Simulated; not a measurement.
**CdTe, carrier doping**

Start from CdTe in the zinc blende structure (space group F-43m, No. 216; a = 6.618 Å).

Carriers are added at fixed cell with a uniform background; the Fermi–Dirac width is that of 300 K.

Calculations: PBE (plane waves to 420 eV, PAW, no spin-orbit coupling).

Notes on the quantities. Fermi level from band edge: Fermi level relative to the doped band's edge (positive inside the band; to 0.05 eV).

| variant | Fermi level from band edge | gap between the host's bands |
|---|---|---|
| undoped | – | 0.59 eV |
| electrons 5.0×10^20 cm⁻³ | +1.15 eV | 0.58 eV |
| electrons 7.0×10^20 cm⁻³ | +1.25 eV | 0.57 eV |
| electrons 1.0×10^21 cm⁻³ | +1.30 eV | 0.57 eV |
| electrons 2.0×10^21 cm⁻³ | +1.45 eV | 0.55 eV |
| holes 5.0×10^20 cm⁻³ | +0.10 eV | 0.60 eV |
| holes 7.0×10^20 cm⁻³ | +0.15 eV | 0.61 eV |
| holes 1.0×10^21 cm⁻³ | +0.20 eV | 0.62 eV |
| holes 2.0×10^21 cm⁻³ | +0.30 eV | 0.65 eV |

Carriers are added with a uniform compensating background; total energy and stress of such cells depend on the potential's zero and are not compared. With Te present, leaving out spin-orbit coupling can shift gaps and masses markedly. No symmetry-breaking start was tried, so stability is untested.

The program is a code for electronic structure.
